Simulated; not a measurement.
The starting structures come from a database of crystals and need not be the phases stable at ambient conditions.

 Where the default PAW files enter, the runs use the earlier of the program's two default sets.

Consider the following.

```xyz
14
Lattice="6.5210 0.0000 0.0000 0.0000 6.5210 0.0000 3.2605 -3.2605 4.6110" Properties=species:S:1:pos:R:3 pbc="T T T"
Cd     6.5210     3.2605     2.3055
Cd     0.0000     0.0000     0.0000
In     8.1512     0.0000     3.4583
In     3.2605     1.6302     1.1528
In     4.8907     0.0000     3.4583
In     3.2605     4.8907     1.1528
O      3.2605     1.4574     3.3361
O      1.8030     3.2605     1.0306
O      3.2605    -1.4574     3.3361
O      4.7179     3.2605     1.0306
O      4.7179     0.0000     1.2749
O      6.5210    -1.4574     3.5805
O      1.8030     0.0000     1.2749
O      6.5210     1.4574     3.5805
```

Space group of this cell: Fd-3m, spinel. The cell is taken as given; by r2SCAN its mean pressure is -0.9 GPa.

Level of theory: r2SCAN (plane waves, PAW).

The current runs along the normal of the first two printed vectors; no spin-orbit coupling. Scaled by the factor s: the length along the current (ions clamped). The meshes follow the cell: 8×8×8 and 6×6 across at s = 0.97, 8×8×8 and 6×6 across at s = 1.00, 6×6×6 and 6×6 across at s = 1.03.

| s | mean pressure (GPa) | slowest mid-gap decay constant κ (1/Å) |
|---|---|---|
| 0.97 | 4.2 | ? |
| 1.00 | -0.9 | 0.163 |
| 1.03 | -4.9 | 0.152 |

**Question.** Take the slope of the slowest mid-gap decay constant κ against ln s from the two given rows, extrapolate to s = 0.97, and say what the run there gives.

**Answer.** Slope = (0.152 − 0.163) / ln 1.03 = -0.372 1/Å. The line gives 0.163 + (-0.372) × ln 0.97 = 0.174 1/Å. The run gives 0.173 1/Å, which agrees with the line within the rounding of the tabulated values.
